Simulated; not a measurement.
BP (I-4m2), PBEsol with spin-orbit coupling, rigid bands: Condition of this run: uniaxial stress zz = -1 GPa (compression positive) (the target of the relaxation). band gap 1.07 eV, N_c = 2.90e19 cm⁻³ and N_v = 1.76e19 cm⁻³ at 300 K, conductivity masses along x (a = (0.00, 2.26, 2.27) Å; b = (2.26, 0.00, 2.27) Å; c = (2.26, 2.26, 0.00) Å) of 0.386 mₑ (electrons) and 0.430 mₑ (holes). Take k_BT = 0.02585 eV.

### Question
What thermal injection velocity √(2k_BT/πm) limits a ballistic channel along the direction named?

### Answer
8.66e6 cm/s for electrons and 8.20e6 cm/s for holes, a ratio of √(m_h/m_e) = 1.06, for dilute carriers.

### Question
A film of it is 5 nm thick, with its normal along the direction named. Estimate the confinement energies in an infinite well.

### Answer
ħ²π²/(2m t²) = 0.376 eV·nm²/(m/mₑ × t²) gives 39.0 meV for electrons and 35.0 meV for holes, so the gap would widen to about 1.14 eV. Finite barriers and nonparabolic bands lower this, and with several valleys or bands the heaviest mass along the normal sets the lowest level, not this average.

### Question
What built-in voltage has an abrupt junction with N_A = 1e16 and N_D = 1e18 cm⁻³, all dopants ionised?

### Answer
V_bi = E_g/e − (k_BT/e) ln(N_c N_v/(N_A N_D)) = 1.07 − 0.02585 × 10.84 = 0.79 V. It follows the computed gap one for one.

Rigid, parabolic bands with the computed gap; masses take one relaxation time for all states.
